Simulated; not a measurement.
The reference is InP in the zinc blende structure (space group F-43m, No. 216; a = 5.9595 Å). Axes: x, y, z lie along the cube axes.

(Cell as relaxed with PBE.)

Levels (PAW): PBE (420 eV, no spin-orbit coupling); r2SCAN (500 eV, no spin-orbit coupling).

Each level relaxes its own structure.

| base | PBE | r2SCAN |
|---|---|---|
| volume per atom | 26.46 Å³ | 25.76 Å³ |
| lattice parameter a | 5.960 Å | 5.907 Å |
| band gap | 0.44 eV | 1.03 eV |

Now apply this change: uniaxial stress, 5 GPa compression along z; all other stress components relax to zero.

| quantity | PBE | r2SCAN |
|---|---|---|
| shift of the gap caused by the change | -0.33 eV | (withheld) |
| valence-band top at Γ (three highest levels, from the VBM) | 0.00, -0.65, -0.65 eV | (withheld) |
| band gap | 0.11 eV | (withheld) |

Task: What does r2SCAN give?

Result: 
- shift of the gap caused by the change, r2SCAN: -0.31 eV
- valence-band top at Γ (three highest levels, from the VBM), r2SCAN: 0.00, -0.63, -0.63 eV
- band gap, r2SCAN: 0.72 eV

PBE's shift of the gap caused by the change lies 0.027 eV below r2SCAN's; PBE's band gap lies 0.61 eV below r2SCAN's. Neither level is exact; r2SCAN is the comparison here, not a measurement.

Load acts through the strain it causes; cell and atoms are relaxed under it. Beyond what the load breaks, stability against distortions was not tested. The zero or small gap of InP under uniaxial stress, 5 GPa compression along z can change with the level of theory.
